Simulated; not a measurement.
2 layers of PtTe2, started at parallel, shifted by (1/3,2/3) (PtTe2 octahedral (1T); facing atoms over hollows or bridges)

Level of theory: PBE+D3(BJ) (plane waves to 420 eV, PAW). Scalar-relativistic, without spin–orbit coupling; with elements this heavy it can move edges by tenths of an eV. Its k-point mesh 12×12×1, Fermi–Dirac width 0.05 eV. A dipole correction is on.

- gap between facing atomic planes: 2.90 Å
- step of the vacuum level across the stack (top less bottom): 0.00 eV
- interaction energy of the frozen layers: -32.3 meV/Å²
- interaction energy without the D3 term at this geometry: +4.4 meV/Å²
- work functions of the lower and upper faces: 4.36 and 4.36 eV

```xyz
6
Lattice="3.9735 0.0000 0.0000 -1.9867 3.4411 0.0000 0.0000 0.0000 26.6600" Properties=species:S:1:pos:R:3 pbc="T T T"
Te     1.9867     1.1470     9.0563
Pt     0.0000     0.0000    10.4728
Te     0.0000     2.2941    11.8799
Te     0.0000     0.0000    14.7801
Pt     0.0000     2.2941    16.1872
Te     1.9867     1.1470    17.6037
```
